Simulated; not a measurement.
**A self-consistent single point of SrNiF6 (R-3m, 8 atoms in the cell) with the unnamed code**

Method of the run: PBEsol, PAW files made with PBE (plane waves; the unnamed code).

Input as run:

Unnamed-code input:
```yaml
# SrNiF6
crystal:
  lattice:
    - [3.630987, 2.096351, 2.252588]
    - [-3.630987, 2.096351, 2.252588]
    - [0.000000, -4.192703, 2.252588]
  atoms:
    - { symbol: Sr, position: [0.500000, 0.500000, 0.500000] }
    - { symbol: Ni, position: [0.000000, 0.000000, 0.000000] }
    - { symbol: F, position: [0.722100, 0.722100, 0.067950] }
    - { symbol: F, position: [0.277900, 0.277900, 0.932050] }
    - { symbol: F, position: [0.067950, 0.722100, 0.722100] }
    - { symbol: F, position: [0.932050, 0.277900, 0.277900] }
    - { symbol: F, position: [0.722100, 0.067950, 0.722100] }
    - { symbol: F, position: [0.277900, 0.932050, 0.277900] }
basis:
  ecutwfc: 420.0 eV
kpoints:
  mp_grid: { grid: [5, 5, 5] }
hamiltonian:
  xc: pbesol
  pseudopotentials: { paw: { folder: ./paw }, kind: paw }
scf:
  occupations: { method: fixed }
output:
  forces: true
  eigenvalues: true
  stress: true
```

Output, abridged:

```
WARN dft: RAYON_NUM_THREADS=1 ignored (pool sized by the plan → 1); use --threads N
Pseudopotentials: kind: paw
Pseudopotential: Sr, paw, valence charge 10
Pseudopotential: Ni, paw, valence charge 18
Pseudopotential: F, paw, valence charge 7
Crystal: 8 atoms, lattice volume = 102.878 Å³
Basis set: ecut = 420 eV, 1993 PW (Γ), exchange–correlation on 64×64×64 points (8 copies of the dense FFT grid, shifted against one another)
Bands: 43, of which v1, the nominal top of the filled ones, is band 35 counted from 1 (34 counted from 0)
Symmetry: 12 space group operations
Space group: R-3m (ITA 166), of the structure as read, at distance tolerance 4.7e-5 Å
k-points: 19 of 125
PAW frozen core: Sr, regenerated for the run's functional, and the local potential with it
PAW frozen core: Ni, regenerated for the run's functional, and the local potential with it
PAW frozen core: F, regenerated for the run's functional, and the local potential with it
Initial density: superposition of atomic densities (chi_scale 0.1, normalization cell, long waves kept (reshape's long-wave potential 0.01 eV rms))
Initial wavefunctions: pseudopotential atomic-orbital guess
Eigensolver: davidson
Functional: x = pbesol(κ = 0.804, μ = 0.12345679012345678), c = pbesol(β = 0.046)
SCF iter   1: F=—  HF=-14122.531108 eV  |F-HF|=—  |Δ(HF+E_count)|=         —  Δρ=3.82e-1  dr2=1.20e2  ethr=3.10e-3  ⟨swp⟩=4.0  Hψ=3104  notcnv=0  defer=113
all-band conjugate gradients solve this SCF's bands
WARN: iter 1: σ=0 fill of 35 bands saw a band overlap (occupied 4.1961 eV > unoccupied 3.9211 eV) — on an unconverged iterate often a transient of an (band_overlap_at_count)
preconditioner: auto → Resta (q_TF=auto, 2.559 Å⁻¹)
SCF iter   2: F=—  HF=-14126.308782 eV  |F-HF|=—  |Δ(HF+E_count)|=    3.78e0  Δρ=4.43e-1  dr2=1.22e2  ethr=3.10e-3  ⟨swp⟩=5.6  Hψ=2539  notcnv=0  defer=82
SCF iter   3: F=—  HF=-14104.327357 eV  |F-HF|=—  |Δ(HF+E_count)|=    2.20e1  Δρ=1.46e-1  dr2=1.09e1  ethr=3.10e-3  ⟨swp⟩=4.0  Hψ=2562  notcnv=0  defer=100
SCF iter   4: F=—  HF=-14103.602173 eV  |F-HF|=—  |Δ(HF+E_count)|=   7.25e-1  Δρ=1.02e-1  dr2=8.28e0  ethr=3.10e-3  ⟨swp⟩=4.0  Hψ=2116  notcnv=0  defer=112
SCF iter   5: F=—  HF=-14102.597957 eV  |F-HF|=—  |Δ(HF+E_count)|=    1.00e0  Δρ=2.25e-2  dr2=2.18e-1  ethr=3.10e-3  ⟨swp⟩=3.0  Hψ=1510  notcnv=0  defer=109
SCF iter   6: F=—  HF=-14102.562237 eV  |F-HF|=—  |Δ(HF+E_count)|=   3.57e-2  Δρ=1.37e-2  dr2=1.12e-1  ethr=3.12e-4  ⟨swp⟩=2.1  Hψ=966  notcnv=0  defer=114
SCF iter   7: F=—  HF=-14102.567307 eV  |F-HF|=—  |Δ(HF+E_count)|=   5.07e-3  Δρ=2.08e-2  dr2=3.25e-1  ethr=1.61e-4  ⟨swp⟩=2.4  Hψ=993  notcnv=0  defer=114  recentre
SCF iter   8: F=—  HF=-14102.523755 eV  |F-HF|=—  |Δ(HF+E_count)|=   4.36e-2  Δρ=3.96e-3  dr2=4.47e-3  ethr=1.61e-4  ⟨swp⟩=2.0  Hψ=1167  notcnv=0  defer=114
SCF iter   9: F=—  HF=-14102.522058 eV  |F-HF|=—  |Δ(HF+E_count)|=   1.70e-3  Δρ=1.87e-3  dr2=2.22e-3  ethr=6.38e-6  ⟨swp⟩=2.8  Hψ=1500  notcnv=0  defer=114
SCF iter  10: F=—  HF=-14102.521842 eV  |F-HF|=—  |Δ(HF+E_count)|=   2.16e-4  Δρ=7.82e-4  dr2=4.28e-4  ethr=3.17e-6  ⟨swp⟩=2.0  Hψ=888  notcnv=0  defer=114
SCF iter  11: F=—  HF=-14102.521799 eV  |F-HF|=—  |Δ(HF+E_count)|=   4.30e-5  Δρ=1.99e-4  dr2=3.11e-5  ethr=6.12e-7  ⟨swp⟩=2.0  Hψ=826  notcnv=0  defer=110
SCF iter  12: F=—  HF=-14102.521629 eV  |F-HF|=—  |Δ(HF+E_count)|=   1.70e-4  Δρ=6.06e-5  dr2=2.56e-6  ethr=4.44e-8  ⟨swp⟩=1.0  Hψ=793  notcnv=0  defer=78
SCF iter  13: F=-14102.521629 eV  HF=-14102.521629 eV  |F-HF|=2.97e-8  |Δ(HF+E_count)|=   2.32e-7  Δρ=9.74e-6  dr2=3.28e-8  ethr=1.43e-10  ⟨swp⟩=12.8  Hψ=5354  notcnv=0
SCF 1 converged in 13 iterations: F = -14102.521629 eV  dr2 = 3.28e-8
SCF converged after 13 iterations
Free energy (F): -14102.521629 eV
Harris-Foulkes:  -14102.521629 eV  (|F-HF|=2.97e-8)
Internal energy: -14102.521629 eV  (E = F + TS)
E sigma→0 (E₀):  -14102.521629 eV
Fermi energy:    3.228678 eV
--- Per-component energies (eV) ---
  E_band       = -857.071491
  E_kinetic    = 1737.827353
  E_local      = -9135.438066  (includes V_loc(G=0)·N_el)
  E_nonlocal   = 637.406463
  E_hartree    = 3914.947590
  E_xc         = -737.412724
  E_vxc        = -883.146403  (∫ρ·V_xc dr)
  E_paw        = -5432.610926  (= ΣΔE_a)
  E_vpaw       = -1043.636274  (= ΣTr[D̂ρ^β])
  E_aug_tail   = 0.004810  (compensation charges beyond the density's cutoff)
  E_ewald      = -5087.832421
  E_core_change = 0.586293  (= ΣΔE_core)
  E_smearing   = -0.000000  (= −TS)
  E_closure    = -0.000000  (closes the sum)
  Σ components = -14102.521629   (vs F -14102.521629, Δ=0.00e0)
--- Forces (eV/Å), atoms counted from 1 ---
  atom   1  Sr    -0.00000000     0.00000000     0.00000000
  atom   2  Ni     0.00000000    -0.00000000    -0.00000000
  atom   3  F      0.00000000     0.55647415     0.28656082
  atom   4  F     -0.00000000    -0.55647415    -0.28656082
  atom   5  F     -0.48192077    -0.27823711     0.28656076
  atom   6  F      0.48192077     0.27823711    -0.28656076
  atom   7  F      0.48192077    -0.27823711     0.28656076
  atom   8  F     -0.48192077     0.27823711    -0.28656076
  max |Σ_I F_I| component: 5.55e-17 eV/Å
--- Stress (GPa, compression-positive) ---
       -5.737686       0.000000       0.000000
        0.000000      -5.737686       0.000000
       -0.000000       0.000000      -6.852732
  P = ⅓ Tr σ = -6.1094 GPa (-61.094 kbar)
  The stress holds the Pulay correction. Without it, at fixed plane waves, as pw.x and ABINIT print it: P = -6.5703 GPa
--- Band table (eV; the first three rows and the last of 19) ---
  k-point 0: bands = ["-100.6560", "-61.2010", "-61.0903", "-61.0903", "-28.2358", "-18.2092", "-17.3692", "-17.2942", "-17.2942", "-17.2734", "-17.2734", "-10.2312", "-10.2312", "-10.1695", "-1.9815", "-1.7236", "-1.7236", "-0.6325", "-0.6024", [...]
  k-point 1: bands = ["-100.6560", "-61.2010", "-61.0903", "-61.0903", "-28.2345", "-18.1766", "-17.4406", "-17.3080", "-17.3070", "-17.2602", "-17.2384", "-10.2307", "-10.2236", "-10.1704", "-1.8383", "-1.6342", "-1.6101", "-0.6809", "-0.5959", [...]
  k-point 2: bands = ["-100.6560", "-61.2010", "-61.0903", "-61.0903", "-28.2324", "-18.1124", "-17.5519", "-17.3187", "-17.2981", "-17.2479", "-17.2295", "-10.2431", "-10.2300", "-10.1400", "-1.6897", "-1.3627", "-1.2754", "-0.7334", "-0.5108", [...]
  k-point 18: bands = ["-100.6560", "-61.2010", "-61.0903", "-61.0903", "-28.2264", "-17.9657", "-17.5208", "-17.4679", "-17.4387", "-17.2306", "-17.2131", "-10.2234", "-10.1492", "-10.1483", "-1.7046", "-1.6877", "-1.5327", "-0.7737", "-0.4916", [...]
```

The run converged in 13 iterations.

The starting cell comes from a database of computed structures (which also holds hypothetical and non-ambient phases and stackings), without a prior relaxation at this level. Its lattice was rescaled by a random factor within 2.5 % of one. With a pressure of about -6 GPa the cell is away from its equilibrium volume at this level. The unnamed code's pressure includes its estimate of the finite-basis (Pulay) stress.
